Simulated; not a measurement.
Unnamed-code run on PtAl2 (I4mm, 3 atoms in the cell): self-consistent single point

Method: PBE (plane waves, PAW; the unnamed code).

Input:

Unnamed-code input:
```yaml
crystal:
  lattice:
    - [0.000000, 2.963865, 2.963865]
    - [2.963865, 0.000000, 2.963865]
    - [2.963865, 2.963865, 0.000000]
  atoms:
    - { symbol: Al, position: [0.250000, 0.250000, 0.250000] }
    - { symbol: Al, position: [0.750000, 0.750000, 0.750000] }
    - { symbol: Pt, position: [0.008435, 0.008435, -0.008435] }
basis:
  ecutwfc: 420.0
kpoints:
  mp_grid: { grid: [10, 10, 10] }
hamiltonian:
  xc: pbe
  pseudopotentials: { kind: paw }
scf:
  occupations: { method: gaussian, width: 0.1 }
output:
  forces: true
  eigenvalues: true
  stress: true
```

Output (repeated stretches shortened):

```
WARN dft: RAYON_NUM_THREADS=1 ignored (pool sized by the plan → 1); use --threads N
Pseudopotentials: kind: paw
Pseudopotential: Al, paw, valence charge 3
Pseudopotential: Pt, paw, valence charge 18
Crystal: 3 atoms, lattice volume = 52.072 Å³
Basis set: ecut = 420 eV, 965 PW (Γ), exchange–correlation on 60×60×60 points (8 copies of the dense FFT grid, shifted against one another)
Bands: 16, of which v1, the nominal top of the filled ones, is band 12 counted from 1 (11 counted from 0)
Symmetry: 8 space group operations
Space group: I4mm (ITA 107), of the structure as read, at distance tolerance 3.7e-5 Å
k-points: 102 of 1000 (time reversal used)
Initial density: superposition of atomic densities (neutral atoms: chi_scale 0, normalization atom), corrected by the library's trained network
Initial wavefunctions: pseudopotential atomic-orbital guess
Eigensolver: davidson
Functional: x = pbe(κ = 0.804, μ = 0.2195149727645171), c = pbe(β = 0.06672455060314922)
SCF iter   1: F=—  HF=-13600.666028 eV  |F-HF|=—  |Δ(HF+E_count)|=         —  Δρ=1.48e-3  dr2=1.15e-3  ethr=1.77e-3  ⟨swp⟩=5.2  Hψ=8500  notcnv=0
all-band conjugate gradients solve this SCF's bands
preconditioner: auto → none
SCF iter   2: F=—  HF=-13600.666370 eV  |F-HF|=—  |Δ(HF+E_count)|=   3.43e-4  Δρ=6.59e-4  dr2=1.64e-4  ethr=4.80e-6  ⟨swp⟩=2.3  Hψ=3252  notcnv=0
SCF iter   3: F=—  HF=-13600.666463 eV  |F-HF|=—  |Δ(HF+E_count)|=   9.24e-5  Δρ=8.70e-5  dr2=1.34e-6  ethr=6.85e-7  ⟨swp⟩=2.1  Hψ=2379  notcnv=0
SCF iter   4: F=—  HF=-13600.666426 eV  |F-HF|=—  |Δ(HF+E_count)|=   3.66e-5  Δρ=2.20e-5  dr2=1.45e-7  ethr=5.60e-9  ⟨swp⟩=2.0  Hψ=2438  notcnv=0
iter 5 did not close the SCF: its close was put off for the readings that it lacked (scf_convergence_deferred on its scf_iter line)
SCF iter   5: F=-13600.666426 eV  HF=-13600.666426 eV  |F-HF|=6.75e-9  |Δ(HF+E_count)|=   1.40e-7  Δρ=6.63e-6  dr2=1.71e-8  ethr=6.04e-10  ⟨swp⟩=2.0  Hψ=2450  notcnv=0
SCF iter   6: F=-13600.666426 eV  HF=-13600.666426 eV  |F-HF|=9.09e-10  |Δ(HF+E_count)|=   1.36e-8  Δρ=1.43e-6  dr2=7.61e-10  ethr=7.12e-11  ⟨swp⟩=3.0  Hψ=6169  notcnv=0
the search or the solves at the SCF's close seem to have found levels that the self-consistency loop had missed (the run counts 1) …
SCF 1 converged in 6 iterations: F = -13600.666426 eV  dr2 = 7.61e-10
SCF converged after 6 iterations
Free energy (F): -13600.666426 eV
Harris-Foulkes:  -13600.666426 eV  (|F-HF|=9.09e-10)
Internal energy: -13600.661486 eV  (E = F + TS)
E sigma→0 (E₀):  -13600.663956 eV
Entropy (-TS):   -0.004940 eV (-1.647 meV/atom)
Fermi energy:    11.244532 eV
--- Per-component energies (eV) ---
  E_band       = -313.670148
  E_kinetic    = 686.602349
  E_local      = -2710.822337  (includes V_loc(G=0)·N_el)
  E_nonlocal   = 217.479298
  E_hartree    = 1076.686269
  E_xc         = -343.316881
  E_vxc        = -363.498034  (∫ρ·V_xc dr)
  E_paw        = -10388.710129  (= ΣΔE_a)
  E_vpaw       = -296.804725  (= ΣTr[D̂ρ^β])
  E_aug_tail   = 0.000188  (compensation charges beyond the density's cutoff)
  E_ewald      = -2138.580242
  E_smearing   = -0.004940  (= −TS)
  E_closure    = 0.000000  (closes the sum)
  Σ components = -13600.666426   (vs F -13600.666426, Δ=0.00e0)
--- Forces (eV/Å), atoms counted from 1 ---
  atom   1  Al     0.00000000    -0.00000000     0.21043148
  atom   2  Al     0.00000000    -0.00000000     0.21043148
  atom   3  Pt     0.00000000     0.00000000    -0.42082457
  max |Σ_I F_I| component: 3.84e-5 eV/Å
--- Stress (GPa, compression-positive) ---
        1.388497       0.000000       0.000000
        0.000000       1.388497       0.000000
        0.000000       0.000000       1.302409
  P = ⅓ Tr σ = 1.3598 GPa (13.598 kbar)
  The stress holds the Pulay correction. Without it, at fixed plane waves, as pw.x and ABINIT print it: P = 1.3020 GPa
--- Band table (eV; the first three rows and the last of 102) ---
  k-point 0: bands = ["-87.5844", "-41.8168", "-41.8168", "-41.8152", "1.0994", "6.2462", "6.2517", "6.2517", "7.5889", "7.5916", "14.1460", "15.0568", "15.0568", "15.0680", "16.6217", "16.6217"]
  k-point 1: bands = ["-87.5844", "-41.8170", "-41.8169", "-41.8153", "1.2362", "6.1672", "6.2939", "6.2973", "7.5732", "7.5759", "13.3988", "14.4089", "14.6745", "14.6958", "17.0370", "17.0552"]
  k-point 2: bands = ["-87.5844", "-41.8175", "-41.8170", "-41.8155", "1.6369", "5.9572", "6.4050", "6.4083", "7.5574", "7.5602", "11.3469", "13.9244", "13.9267", "14.7851", "16.7567", "16.8664"]
  k-point 101: bands = ["-87.5844", "-41.8177", "-41.8177", "-41.8176", "5.0282", "5.2145", "5.4718", "7.5061", "7.5061", "7.8745", "8.0788", "9.6779", "9.6779", "14.3392", "14.6205", "19.2897"]
```

The run converged in 6 iterations.

The starting cell has typed, rounded lattice constants, without a prior relaxation at this level. Its lattice was rescaled by up to half a per cent. One atom was moved a little off its site on purpose. Spin-orbit coupling is off. Spin polarisation is off. The unnamed code's pressure includes its estimate of the finite-basis (Pulay) stress.
